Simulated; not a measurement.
C (lonsdaleite, hexagonal diamond, stretched along a to Cmcm), r2SCAN, rigid bands: Condition of this run: uniaxial stress along a of -22 GPa (compression positive) (the target of the relaxation). band gap 3.57 eV, N_c = 1.22e19 cm⁻³ and N_v = 8.51e18 cm⁻³ at 300 K, conductivity masses along z (a = (2.55, 0.00, 0.00) Å; b = (-1.27, 2.16, 0.00) Å; c = (0.00, 0.00, 4.16) Å) of 0.266 mₑ (electrons) and 0.641 mₑ (holes). Take k_BT = 0.02585 eV.

Problem. What thermal injection velocity √(2k_BT/πm) limits a ballistic channel along the direction named?

Solution. 1.04e7 cm/s for electrons and 6.72e6 cm/s for holes, a ratio of √(m_h/m_e) = 1.55, for dilute carriers.

Problem. What built-in voltage has an abrupt junction with N_A = 1e17 and N_D = 1e18 cm⁻³, all dopants ionised?

Solution. V_bi = E_g/e − (k_BT/e) ln(N_c N_v/(N_A N_D)) = 3.57 − 0.02585 × 6.95 = 3.39 V. It follows the computed gap one for one.

Problem. Find the intrinsic carrier density and the intrinsic Fermi level.

Solution. n_i = √(N_c N_v) exp(−E_g/2k_BT) = 1.02e19 × exp(−69.05) ≈ 1.01e-11 cm⁻³ (evaluated with the unrounded gap). The level lies (k_BT/2) ln(N_v/N_c) = -5 meV from mid-gap (positive towards the conduction band). Each 0.1 eV added to the gap lowers n_i by a factor of 6.9.

Rigid, parabolic bands with the computed gap; masses take one relaxation time for all states. Spin-orbit coupling is left out. Geometry: cell and atoms relaxed with PBEsol.
